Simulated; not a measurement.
The parent structure is PbTe in the rock salt structure (space group Fm-3m, No. 225; a = 6.442 Å).

Perturbation: every lattice vector is stretched by 2.28 %, atoms relaxed at fixed cell.

Levels (PAW): PBEsol (420 eV, no SOC); r2SCAN (500 eV, no spin-orbit coupling); HSE06 (420 eV, no SOC).

At the geometry relaxed with PBEsol, these levels gave the following band gaps, in shuffled order: (a) 0.78 eV, (b) 1.14 eV, (c) 1.25 eV.

Match each gap to its level.

(a) PBEsol; (b) r2SCAN; (c) HSE06.

Single points use the geometry relaxed with PBEsol. HSE06 gaps are upper bounds (no full band path). Spin-orbit coupling, missing from the scalar runs, can matter with Pb and Te. The cells carry an imposed strain or load. Stability against distortions was not tested.
